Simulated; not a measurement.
A periodic cell of CdS (wurtzite) whose third vector is tilted, so that it holds one planar fault; atoms relaxed along the normal.

```yaml
crystal:
  lattice:
    - [4.19646, 0.00000, 0.00000]
    - [2.09823, 7.73553, 0.00000]
    - [0.69941, -0.80153, 16.04095]
  atoms:
    - { symbol: Cd, position: [0.86473, 0.98531, 0.85566] }
    - { symbol: S, position: [0.33267, 0.01775, 0.95072] }
    - { symbol: Cd, position: [0.33348, 0.32029, 0.03825] }
    - { symbol: S, position: [0.59818, 0.48233, 0.96391] }
    - { symbol: Cd, position: [0.59970, 0.78454, 0.04820] }
    - { symbol: S, position: [0.06714, 0.81722, 0.14553] }
    - { symbol: Cd, position: [0.90326, 0.11881, 0.22398] }
    - { symbol: S, position: [0.32611, 0.28490, 0.18866] }
    - { symbol: Cd, position: [0.16444, 0.58545, 0.25700] }
    - { symbol: S, position: [0.63351, 0.61735, 0.34685] }
    - { symbol: Cd, position: [0.47045, 0.91857, 0.42158] }
    - { symbol: S, position: [0.89453, 0.08406, 0.38060] }
    - { symbol: Cd, position: [0.73152, 0.38525, 0.45511] }
    - { symbol: S, position: [0.20063, 0.41714, 0.54478] }
    - { symbol: Cd, position: [0.03766, 0.71831, 0.61911] }
    - { symbol: S, position: [0.46175, 0.88380, 0.57809] }
    - { symbol: Cd, position: [0.29864, 0.18504, 0.65306] }
    - { symbol: S, position: [0.76773, 0.21693, 0.74280] }
    - { symbol: Cd, position: [0.60621, 0.51742, 0.81051] }
    - { symbol: S, position: [0.02896, 0.68354, 0.77558] }
```

k-points: Γ-centred 7×4×2 mesh; occupations: Fermi-Dirac, 0.050 eV; spin polarisation not allowed. Scalar-relativistic, no spin-orbit coupling.

Question: By how much is the crystal slipped, and what fault energy does the program with PBE give against the unslipped cell?

Answer: On the pyramidal I {10-11} plane the upper crystal moved by 2/12 of 1/3<11-20>, a shift of (0.70, 0.00) Å; the fault energy is 507 mJ/m² at the held height of the stack.
